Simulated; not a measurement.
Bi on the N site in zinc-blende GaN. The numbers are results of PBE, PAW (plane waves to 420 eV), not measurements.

The input as run:

Input:
```yaml
crystal:
  lattice:
    - [9.0971308, 0.0, 0.0]
    - [0.0, 0.0, -9.0971308]
    - [0.0, 9.0971308, 0.0]
  atoms:
    - { symbol: Ga, position: [-0.0000370629, -0.0003042537, -0.0004318305] }
    - { symbol: Ga, position: [-0.0282815721, 0.2780143845, 0.2218893955] }
    - { symbol: Ga, position: [0.2782660206, -0.0285831756, 0.221864693] }
    - { symbol: Ga, position: [0.250018755, 0.2497326184, -0.0004359485] }
    - { symbol: Bi, position: [0.1249984891, 0.1247100033, 0.3751678693] }
    - { symbol: N, position: [0.1251260967, 0.3848188023, 0.1150649369] }
    - { symbol: N, position: [0.3851052238, 0.1248450378, 0.1150571775] }
    - { symbol: N, position: [0.3850955551, 0.3848154286, 0.3750343119] }
    - { symbol: Ga, position: [-0.0282910285, -0.0285733289, 0.5284460015] }
    - { symbol: Ga, position: [-0.0000441472, 0.2497476726, 0.7507749931] }
    - { symbol: Ga, position: [0.2500164418, -0.0003176391, 0.7507809679] }
    - { symbol: Ga, position: [0.2782810525, 0.2779919708, 0.5284593404] }
    - { symbol: N, position: [0.1249850627, 0.124710792, 0.8751694248] }
    - { symbol: N, position: [0.1248416274, 0.3848258252, 0.6352932574] }
    - { symbol: N, position: [0.3851050623, 0.1245760107, 0.6352855122] }
    - { symbol: N, position: [0.3760247075, 0.3757507034, 0.875809229] }
    - { symbol: Ga, position: [-0.0018697195, 0.5051479294, -0.0052548527] }
    - { symbol: Ga, position: [-0.0000398784, 0.7491040283, 0.2501478146] }
    - { symbol: Ga, position: [0.250010261, 0.500326963, 0.2501554074] }
    - { symbol: Ga, position: [0.2518550828, 0.7442639857, -0.0052626909] }
    - { symbol: N, position: [0.1249816439, 0.6247113426, 0.3751804993] }
    - { symbol: N, position: [0.1248552901, 0.864592264, 0.1150535957] }
    - { symbol: N, position: [0.3760300718, 0.6240697881, 0.1241323593] }
    - { symbol: N, position: [0.3851031477, 0.8646000435, 0.3753087422] }
    - { symbol: Ga, position: [-0.000052913, 0.5003230914, 0.5002114032] }
    - { symbol: Ga, position: [-0.0018604456, 0.7442964087, 0.7556070814] }
    - { symbol: Ga, position: [0.2518448524, 0.5051457572, 0.7556175968] }
    - { symbol: Ga, position: [0.2500218163, 0.7491094941, 0.5002010596] }
    - { symbol: N, position: [0.1249864808, 0.6247123508, 0.875171996] }
    - { symbol: N, position: [0.1251357204, 0.8646048301, 0.6352798161] }
    - { symbol: N, position: [0.3760225516, 0.6253376185, 0.6262159793] }
    - { symbol: N, position: [0.3760313177, 0.8736631824, 0.8745380873] }
    - { symbol: Ga, position: [0.5054340088, -0.0021646304, -0.0052698901] }
    - { symbol: Ga, position: [0.5005820032, 0.2497302247, 0.2501484117] }
    - { symbol: Ga, position: [0.7493858151, -0.0003080532, 0.2501476932] }
    - { symbol: Ga, position: [0.7445552935, 0.2515699983, -0.0052522311] }
    - { symbol: N, position: [0.6249951927, 0.1247147831, 0.3751774414] }
    - { symbol: N, position: [0.624355792, 0.3757484191, 0.1241363154] }
    - { symbol: N, position: [0.8648822411, 0.1245689162, 0.1150661387] }
    - { symbol: N, position: [0.8648686315, 0.3848327039, 0.375319975] }
    - { symbol: Ga, position: [0.5005947247, -0.0003199323, 0.5001975477] }
    - { symbol: Ga, position: [0.5054265783, 0.2515681576, 0.755615801] }
    - { symbol: Ga, position: [0.7445619825, -0.0021386157, 0.7556024292] }
    - { symbol: Ga, position: [0.7493827761, 0.2497384379, 0.5002024855] }
    - { symbol: N, position: [0.6249932245, 0.1247106847, 0.8751752843] }
    - { symbol: N, position: [0.6256044096, 0.3757582507, 0.6262196342] }
    - { symbol: N, position: [0.8648695717, 0.1248605517, 0.6352901059] }
    - { symbol: N, position: [0.8739426076, 0.3757580157, 0.8745574975] }
    - { symbol: Ga, position: [0.5002477188, 0.4999605491, -0.0000814261] }
    - { symbol: Ga, position: [0.5054281569, 0.744271842, 0.2483101079] }
    - { symbol: Ga, position: [0.7445412906, 0.5051436669, 0.2483120149] }
    - { symbol: Ga, position: [0.7497398745, 0.7494633454, -0.0000827513] }
    - { symbol: N, position: [0.6249891026, 0.6247127596, 0.3751753293] }
    - { symbol: N, position: [0.6256159218, 0.8736672646, 0.1241325166] }
    - { symbol: N, position: [0.8739436409, 0.6253439928, 0.124136392] }
    - { symbol: N, position: [0.8648798848, 0.8646007127, 0.3750265658] }
    - { symbol: Ga, position: [0.505417946, 0.5051460016, 0.5020358245] }
    - { symbol: Ga, position: [0.5002489103, 0.749455575, 0.750421606] }
    - { symbol: Ga, position: [0.749737084, 0.4999652724, 0.7504247537] }
    - { symbol: Ga, position: [0.7445557129, 0.7442872958, 0.5020255277] }
    - { symbol: N, position: [0.6249897837, 0.6247114532, 0.8751743546] }
    - { symbol: N, position: [0.6243594313, 0.8736735828, 0.6262121142] }
    - { symbol: N, position: [0.8739482077, 0.6240927804, 0.626220049] }
    - { symbol: N, position: [0.8739506763, 0.873675106, 0.87580512] }
  host:
    repeats: [2, 2, 2]
    atoms:
      - { symbol: Ga, position: [0.0, 0.0, 0.0] }
      - { symbol: Ga, position: [0.0, 0.5, 0.5] }
      - { symbol: Ga, position: [0.5, 0.0, 0.5] }
      - { symbol: Ga, position: [0.5, 0.5, 0.0] }
      - { symbol: N, position: [0.25, 0.25, 0.75] }
      - { symbol: N, position: [0.25, 0.75, 0.25] }
      - { symbol: N, position: [0.75, 0.25, 0.25] }
      - { symbol: N, position: [0.75, 0.75, 0.75] }
basis:
  ecutwfc: 420
  ecutrho_ratio: 4
  xc_grid: 2
kpoints:
  mp_grid: { grid: [2, 2, 2], shift: [0.5, 0.5, 0.5] }
hamiltonian:
  xc: pbe
  dispersion: none
  pseudopotentials: { kind: paw }
scf:
  n_extra_bands: 23
  occupations: { method: fermi_dirac, width: 0.01 }
checkpoint:
  read: qp0m0.run
  write: qp0m0.mesh.run
  write_every: 1000
  write_wavefunctions: false
output:
  forces: true
  eigenvalues: true
  eigenstates:
    kpoints:
      - [0.0, 0.0, 0.0]
    e_range: [-2.5, 2.5]
    localisation: true
```

Output (later SCF tables left out, long numbers rounded):

```
WARN at least one further symmetry operation maps every atom of the structure, as the run holds it, onto an atom to within 2.81e-5 (fractional), and is not …
WARN dft: RAYON_NUM_THREADS=4 ignored (pool sized by the plan → 4); use --threads N
Pseudopotentials: kind: paw
Pseudopotential: Ga, paw, valence charge 13
Pseudopotential: Bi, paw, valence charge 15
Pseudopotential: N, paw, valence charge 5
Functional definition: PBE
Crystal: 64 atoms, lattice volume = 752.858 Å³
Basis set: ecut = 420 eV, 14771 PW (Γ), exchange–correlation on 128×128×128 points (8 copies of the dense FFT grid, shifted against one another)
Bands: 316, of which v1, the nominal top of the filled ones, is band 293 counted from 1 (292 counted from 0)
Symmetry: 1 space group operations
Space group: P1 (ITA 1), of the structure as read, at distance tolerance 9.1e-5 Å
k-points: 4 of 8 (time reversal used)
Initial density: read from a saved state, or passed on in memory by an earlier SCF of this step, an earlier step, the calling program or the single point that …
Stability of the state it starts from, as read at its close in the unpolarized treatment …
Initial wavefunctions: pseudopotential atomic-orbital guess
Eigensolver: davidson
Functional: x = pbe(κ = 0.804, μ = 0.219515), c = pbe(β = 0.066725)
iter 1 solved again at ethr=2.76e-8 eV; its pass at ethr=3.10e-3 eV (dr2=1.62e-4 eV) is discarded
SCF iter   1: F=—  HF=-145378.248379 eV  |F-HF|=—  |Δ(HF+E_count)|=         —  Δρ=1.28e-6  dr2=1.34e-8  ethr=2.76e-8  ⟨swp⟩=4.0  Hψ=9649  notcnv=0
all-band conjugate gradients solve this SCF's bands
preconditioner: auto → Resta (q_TF=auto, 2.617 Å⁻¹)
SCF iter   2: F=—  HF=-145378.249293 eV  |F-HF|=—  |Δ(HF+E_count)|=   9.15e-4  Δρ=7.84e-7  dr2=5.56e-9  ethr=2.28e-12  ⟨swp⟩=7.0  Hψ=5906  notcnv=0
SCF iter   3: F=-145378.249293 eV  HF=-145378.249293 eV  |F-HF|=9.02e-10  |Δ(HF+E_count)|=   3.14e-9  Δρ=4.22e-7  dr2=1.67e-9  ethr=1.00e-12  ⟨swp⟩=2.0  Hψ=3668  notcnv=0
SCF 1 converged in 3 iterations: F = -145378.249293 eV  dr2 = 1.67e-9
NSCF: frozen V_eff on 1 k-points
SCF converged after 3 iterations
Stability not checked: this state was not tested for a lower state beside it, because too few of the mixer's solves of this state at the end of the SCF gave a …
Free energy (F): -145378.249293 eV
Harris-Foulkes:  -145378.249293 eV  (|F-HF|=9.02e-10)
Internal energy: -145378.249293 eV  (E = F + TS)
E sigma→0 (E₀):  -145378.249293 eV
Fermi energy:    11.489595 eV
--- Per-component energies (eV) ---
  E_band       = -232.012903
  E_kinetic    = 8084.211495
  E_local      = -63712.644968  (includes V_loc(G=0)·N_el)
  E_nonlocal   = 15684.254519
  E_hartree    = 29161.058324
  E_xc         = -4215.516420
  E_vxc        = -4363.976213  (∫ρ·V_xc dr)
  E_paw        = -78377.331826  (= ΣΔE_a)
  E_vpaw       = -14245.974774  (= ΣTr[D̂ρ^β])
  E_aug_tail   = 0.000435  (compensation charges beyond the density's cutoff)
  E_ewald      = -52002.280853
  E_smearing   = -0.000000  (= −TS)
  E_closure    = 0.000000  (closes the sum)
  Σ components = -145378.249293   (vs F -145378.249293, Δ=0.00e0)
  [band-id]    e_kinetic+e_local+e_nonlocal+2·e_hartree+e_vxc+e_vpaw+e_augmentation_tail = -232.012857   (vs E_band -232.012903, Δ=4.60e-5)
--- Forces (eV/Å), atoms counted from 1 ---
  atom   1  Ga    -0.00496526    -0.00557003     0.00649255
  atom   2  Ga    -0.01314153    -0.00917743    -0.00885430
  atom   3  Ga     0.01213429    -0.00859523     0.01025997
  atom   4  Ga     0.00473416    -0.00519160    -0.00531618
  atom   5  Bi    -0.00024377    -0.00033216    -0.00026900
  atom   6  N     -0.00161169     0.00385134     0.00320008
  atom   7  N     -0.00470484     0.00378816     0.00387293
  atom   8  N     -0.00432262     0.00314883     0.00325565
  atom   9  Ga    -0.01139228     0.01196008     0.00942062
  atom  10  Ga    -0.00488108     0.00696236    -0.00474024
  atom  11  Ga     0.00562766     0.00540613     0.00437701
  atom  12  Ga     0.00895405     0.01185449    -0.01158195
  atom  13  N      0.00032886    -0.00009098    -0.00051587
  atom  14  N      0.00435035    -0.00605288     0.00503221
  atom  15  N     -0.00472886    -0.00411087    -0.00209512
  atom  16  N     -0.00484223     0.00023888     0.00559494
  atom  17  Ga    -0.00438123    -0.00272586    -0.00279866
  atom  18  Ga    -0.00466021    -0.00576220     0.00574303
  atom  19  Ga     0.00537871    -0.00555783    -0.00425485
  atom  20  Ga     0.00384366    -0.00253688     0.00170746
  atom  21  N      0.00040209     0.00005211    -0.00049621
  atom  22  N      0.00168399     0.00438408    -0.00442105
  atom  23  N     -0.00525465     0.00595425    -0.00015220
  atom  24  N     -0.00519913    -0.00398375    -0.00461992
  atom  25  Ga    -0.00386673     0.00475597    -0.00553168
  atom  26  Ga    -0.00495400     0.00270659     0.00403009
  atom  27  Ga     0.00409455     0.00113482    -0.00175331
  atom  28  Ga     0.00474692     0.00457721     0.00624571
  atom  29  N     -0.00036940     0.00044258    -0.00025304
  atom  30  N     -0.00363922    -0.00469400    -0.00499469
  atom  31  N     -0.00495346    -0.00543262    -0.00107593
  atom  32  N     -0.00555476    -0.00042348    -0.00568525
  atom  33  Ga     0.00108109    -0.00159070     0.00242427
  atom  34  Ga     0.00688913    -0.00523388    -0.00536981
  atom  35  Ga    -0.00611420    -0.00556620     0.00566652
  atom  36  Ga    -0.00227082    -0.00236743    -0.00382288
  atom  37  N     -0.00106494    -0.00046788     0.00046414
  atom  38  N     -0.00113870     0.00560449     0.00598149
  atom  39  N      0.00493610     0.00515808    -0.00471796
  atom  40  N      0.00535000    -0.00403664     0.00554678
  atom  41  Ga     0.00565801     0.00508283     0.00428258
  atom  42  Ga     0.00160491     0.00200645    -0.00446997
  atom  43  Ga    -0.00316398     0.00305967     0.00531720
  atom  44  Ga    -0.00645010     0.00523356    -0.00629998
  atom  45  N      0.00012191     0.00028629     0.00017365
  atom  46  N      0.00253971    -0.00588917     0.00630671
  atom  47  N      0.00662229    -0.00639441     0.00420966
  atom  48  N      0.00594420    -0.00201123     0.00610328
  atom  49  Ga     0.00321464    -0.00355752    -0.00351333
  atom  50  Ga     0.00131831    -0.00367365     0.00191897
  atom  51  Ga    -0.00107590    -0.00371966    -0.00241248
  atom  52  Ga    -0.00377455    -0.00346347     0.00425903
  atom  53  N     -0.00057301     0.00039613     0.00016674
  atom  54  N      0.00185875     0.00584291    -0.00586694
  atom  55  N      0.00571380     0.00540968    -0.00033662
  atom  56  N      0.00438158     0.00354644    -0.00505390
  atom  57  Ga     0.00224554     0.00340171    -0.00237080
  atom  58  Ga     0.00312050     0.00363197     0.00398303
  atom  59  Ga    -0.00385001     0.00412178    -0.00401718
  atom  60  Ga    -0.00239670     0.00492009     0.00338115
  atom  61  N      0.00012283    -0.00001898    -0.00018728
  atom  62  N     -0.00019785    -0.00542082    -0.00564712
  atom  63  N      0.00515164    -0.00557321     0.00027273
  atom  64  N      0.00558447     0.00030157    -0.00619423
  max |Σ_I F_I| component: 1.11e-6 eV/Å
--- Band table (eV) ---
  k-point 0: bands = [bands 282 to 303 of 316] ["8.7919", "8.7919", "8.8560", "8.8562", "9.0557", "9.0559", "9.1313", "9.4049", "9.4049", "10.2508", "10.6077", "10.6080", "12.3644", "13.4084", "13.6958", "13.6959", "13.7483", "13.7790", "13.7790", "14.0218", "14.3210", "14.3212"]
  k-point 1: bands = [bands 282 to 303 of 316] ["8.7919", "8.7919", "8.8561", "8.8561", "9.0558", "9.0559", "9.1314", "9.4049", "9.4049", "10.2507", "10.6078", "10.6080", "12.3644", "13.4084", "13.6959", "13.6960", "13.7481", "13.7790", "13.7790", "14.0218", "14.3212", "14.3212"]
  k-point 2: bands = [bands 282 to 303 of 316] ["8.7919", "8.7919", "8.8561", "8.8562", "9.0557", "9.0559", "9.1313", "9.4049", "9.4050", "10.2509", "10.6078", "10.6078", "12.3644", "13.4084", "13.6958", "13.6960", "13.7482", "13.7789", "13.7790", "14.0219", "14.3211", "14.3212"]
  k-point 3: bands = [bands 282 to 303 of 316] ["8.7919", "8.7919", "8.8561", "8.8562", "9.0557", "9.0558", "9.1313", "9.4049", "9.4050", "10.2508", "10.6077", "10.6079", "12.3644", "13.4084", "13.6959", "13.6960", "13.7482", "13.7789", "13.7790", "14.0218", "14.3210", "14.3212"]
```
